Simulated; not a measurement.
Band-edge transport in monolayers: compounds that share space group P-3m1 and stoichiometry, PBE, rigid bands run with an electronic-structure code; geometry: cell and atoms relaxed with PBE.

```csv
Compound,cell volume per atom including vacuum (Å³; cell height about 19 Å),band gap,electron conductivity mass
monolayer PtS2,69.3,___,0.42 mₑ
monolayer PtSe2,77.0,___,___
monolayer ZrSe2,79.6,___,0.39 mₑ
monolayer HfS2,72.9,1.31 eV,0.45 mₑ
monolayer ZrS2,74.3,1.20 eV,0.53 mₑ
```

Problem. Fill in the missing entries.

Solution. 
- monolayer PtS2, band gap: 1.76 eV
- monolayer PtSe2, band gap: 1.38 eV
- monolayer PtSe2, electron conductivity mass: 0.33 mₑ
- monolayer ZrSe2, band gap: 0.50 eV

Masses are for dilute carriers at 300 K, harmonic means over directions unless an axis is named. Spin-orbit coupling is left out.

Model free-standing layer, not matched to a measured one here: monolayer HfS2, monolayer PtS2, monolayer PtSe2, monolayer ZrS2, monolayer ZrSe2.
